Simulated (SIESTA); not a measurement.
SIESTA run on RbMg6Ni (Amm2, 8 atoms in the cell): self-consistent single point.

Method: GGA PBEsol, numerical atomic orbitals TZP, PseudoDojo PBEsol standard norm-conserving potentials (rewritten from UPF to PSML) run with SIESTA 5.4.2.

The change in words: lattice scaled by 1.015; MeshCutoff: 350 Ry → 210 Ry. Reference geometry:
```yaml
crystal:
  lattice:
    - [4.48915, 0.00000, 0.00000]
    - [0.00000, 3.17135, 7.50030]
    - [0.00000, -3.17135, 7.50030]
  atoms:
    - { symbol: Rb, position: [0.00000, 0.21146, 0.21146] }
    - { symbol: Mg, position: [0.50000, 0.78371, 0.29873] }
    - { symbol: Mg, position: [0.50000, 0.29873, 0.78371] }
    - { symbol: Mg, position: [0.50000, 0.82105, 0.82105] }
    - { symbol: Mg, position: [0.00000, 0.65155, 0.17447] }
    - { symbol: Mg, position: [0.00000, 0.17447, 0.65155] }
    - { symbol: Mg, position: [0.00000, 0.65701, 0.65701] }
    - { symbol: Ni, position: [0.50000, 0.40204, 0.40204] }
```

Reference input (self-consistent single point, DFT, GGA PBEsol, numerical atomic orbitals TZP, PseudoDojo PBEsol standard norm-conserving potentials (rewritten from UPF to PSML)): XC.functional = GGA; XC.authors = PBEsol; potentials = PseudoDojo PBEsol standard; PAO.BasisSize = TZP; PAO.EnergyShift = 0.01 Ry; MeshCutoff = 350 Ry; kgrid.MonkhorstPack = 5 4 4; OccupationFunction = FD; ElectronicTemperature = 0.1 eV; MaxSCFIterations = 150; SCF.Mixer.Method = Pulay; SCF.Mixer.Weight = 0.25. This run's input differs from it in these lines:

```diff
@@ -13,5 +13,5 @@
 %block LatticeVectors
-     8.483264032    0.000000000    0.000000000
-     0.000000000    5.992982945   14.173522301
-     0.000000000   -5.992982945   14.173522301
+     8.610512520    0.000000000    0.000000000
+     0.000000000    6.082877217   14.386125939
+     0.000000000   -6.082877217   14.386125939
 %endblock LatticeVectors
@@ -33,3 +33,3 @@
 PAO.EnergyShift              0.01 Ry
-MeshCutoff                   350 Ry
+MeshCutoff                   210 Ry
 %block kgrid.MonkhorstPack
```

Output (repeated stretches shortened):

```
        iscf     Eharris(eV)        E_KS(eV)     FreeEng(eV)     dDmax    Ef(eV) dHmax(eV)
   scf:    1   -14852.157846   -14932.761789   -14933.022507  2.791099 -2.605872 44.995729
   scf:    2   -14778.502136   -14926.232426   -14926.378048  1.757542 -3.492307 51.274080
   scf:    3   -14977.434310   -14955.477595   -14955.604519  0.567517 -3.282034 27.961601
   scf:    4   -14973.820713   -14968.670089   -14968.810490  0.592762 -3.149520  4.725567
   scf:    5   -14424.844001   -14791.907558   -14792.221894  1.778299 -2.081864 95.600713
   [... 10 lines left out ...]
   scf:   16   -14969.281434   -14969.281362   -14969.433605  0.000513 -3.173631  0.004982
   scf:   17   -14969.281325   -14969.281344   -14969.433606  0.000122 -3.173604  0.002951
   scf:   18   -14969.281358   -14969.281351   -14969.433606  0.000048 -3.173645  0.000185
   scf:   19   -14969.281349   -14969.281350   -14969.433606  0.000006 -3.173644  0.000214
SCF Convergence by DM+H criterion
max |DM_out - DM_in|         :     0.0000056627
max |H_out - H_in|      (eV) :     0.0002138367
SCF cycle converged after 19 iterations

Using DM_out to compute the final energy and forces

siesta: E_KS(eV) =           -14969.2814

siesta: E_KS - E_eggbox =    -14969.2814

siesta: Atomic forces (eV/Ang):
     1    0.000000   -0.000000   -0.058928
     2   -0.000000    0.168812    0.163238
     3   -0.000000   -0.168812    0.163238
     4   -0.000000   -0.000000    0.005929
     5   -0.000000    0.021519    0.076122
     6   -0.000000   -0.021519    0.076122
     7   -0.000000    0.000000   -0.194379
     8   -0.000000    0.000000   -0.259787
   Tot   -0.000000   -0.000000   -0.028446
   Max    0.259787
   Res    0.098231    sqrt( Sum f_i^2 / 3N )
   Max    0.259787    constrained

   [... lines left out ...]
siesta: FreeEng =    -14969.433606
   [... lines left out ...]
siesta:     0.007089    0.000000   -0.000000
siesta:    -0.000000    0.013437   -0.000000
siesta:    -0.000000   -0.000000    0.003354

siesta: Cell volume =        223.313668 Ang**3

siesta: Pressure (static):
siesta:                Solid            Molecule  Units
siesta:          -0.00008670         -0.00009982  Ry/Bohr**3
siesta:          -0.00796008         -0.00916477  eV/Ang**3
siesta:         -12.75345390        -14.68358824  kBar
```

The run converged in 19 iterations. Against the reference run the free energy goes down by 3.4 meV/atom, the pressure goes from -0.13 to -1.28 GPa and the largest force goes from 0.449 to 0.260 eV/Å. These differences mix the stretch with the coarser mesh. At negative pressure, as in both runs, stretching the cell should raise the energy, so the drop points to an error of the real-space mesh and doesn't show that the larger cell is more stable.

The starting cell comes from a database of computed structures (which also holds hypothetical and non-ambient phases and stackings), without a prior relaxation at this level. For this run, on top of that: lattice scaled by 1.015. Spin polarisation is off. Values carry the incompleteness of an atom-centred basis.

Cost on one core of a shared machine: roughly 40 s.
